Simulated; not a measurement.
We consider cubic perovskite TlCdF3, described by r²SCAN (plane waves, PAW).

Run with plane-wave cutoff 560 eV, 8×8×8 k mesh, Fermi–Dirac smearing 0.01 eV, scalar-relativistic PAW data made under PBE.

Cell (measured lattice):

```cif
data_CdF3Tl
_chemical_formula_sum 'Tl1 Cd1 F3'
_space_group_name_H-M_alt 'P 1'
_space_group_IT_number 1
_cell_length_a 4.40000
_cell_length_b 4.40000
_cell_length_c 4.40000
_cell_angle_alpha 90.000
_cell_angle_beta 90.000
_cell_angle_gamma 90.000
loop_
_space_group_symop_operation_xyz
  'x, y, z'
loop_
_atom_site_label
_atom_site_type_symbol
_atom_site_fract_x
_atom_site_fract_y
_atom_site_fract_z
_atom_site_occupancy
Tl1 Tl 0.00000 0.00000 0.00000 1
Cd1 Cd 0.50000 0.50000 0.50000 1
F1 F 0.50000 0.00000 0.50000 1
F2 F 0.00000 0.50000 0.50000 1
F3 F 0.50000 0.50000 0.00000 1
```

### Question
Estimate the band gap, smallest direct gap on the k points sampled and direct gap at Γ that the calculation returns.

### Answer

- band gap = 4.28 eV
- smallest direct gap on the k points sampled = 4.70 eV
- direct gap at Γ = 7.45 eV

Note: cell and atoms aren't relaxed at this level (pressure 0.4 GPa).

Spin–orbit coupling is not included; with these elements it can move the gap by several tenths of an eV or more.
